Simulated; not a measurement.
Start from AgBr in the rock salt structure (space group Fm-3m, No. 225).

```
AgBr
1.0
    0.00000     2.92043     2.92043
    2.92043     0.00000     2.92043
    2.92043     2.92043     0.00000
Br Ag
1 1
Direct
  0.00000   0.00000   0.00000
  0.50000   0.50000   0.50000
```

Cartesian axes are those of the cell as printed.

All numbers come from PBE, PAW, 420 eV (no spin-orbit coupling).

For the base:

```
Quantity    Result
--------  --------
Pressure  0.0 kbar
Band gap   0.69 eV
```

The change: the cell is stretched by 1.28 % along y with no lateral relaxation; the atoms relax in the strained cell.

Question: Predict the new pressure.

Answer: The pressure (mean of the normal stresses, compression positive) goes from zero to -4.6 kbar.

Question: What happens to the band gap?

Answer: The band gap decreases by 0.03 eV, from 0.69 eV to 0.66 eV.

Question: What happens to the energy relative to the base?

Answer: The energy rises by 0.6 meV/atom.

Whether these cells are dynamically stable was not tested.
